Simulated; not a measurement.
Fe3Ge (space group P6_3/mmc, No. 194; ferromagnetic)

```
Fe3Ge
1.0
    5.05606     0.00000     0.00000
   -2.52803     4.37867     0.00000
    0.00000     0.00000     4.14082
Fe Ge
6 2
Direct
  0.83740   0.67480   0.25000
  0.16260   0.32520   0.75000
  0.16260   0.83740   0.75000
  0.83740   0.16260   0.25000
  0.32520   0.16260   0.25000
  0.67480   0.83740   0.75000
  0.33333   0.66667   0.25000
  0.66667   0.33333   0.75000
```

All numbers come from an electronic-structure code, PBEsol, PAW, cutoff 420 eV, no SOC, earlier PAW set. k-mesh 11×11×11 (Γ-centred); smearing 0.05 eV (Fermi–Dirac).

```yaml
volume_per_atom: 11.46 Å³
density: 8.70 g/cm³
band_gap: zero
magnetic_state: ferromagnetic
total_energy: -4400.145 eV/atom (σ→0; compares only within this code and set-up)
```

The magnetic state is the one reached from the starting moments; the real material's order can differ, and small cells can't hold many antiferromagnetic ones. Stability against distortions was not tested.
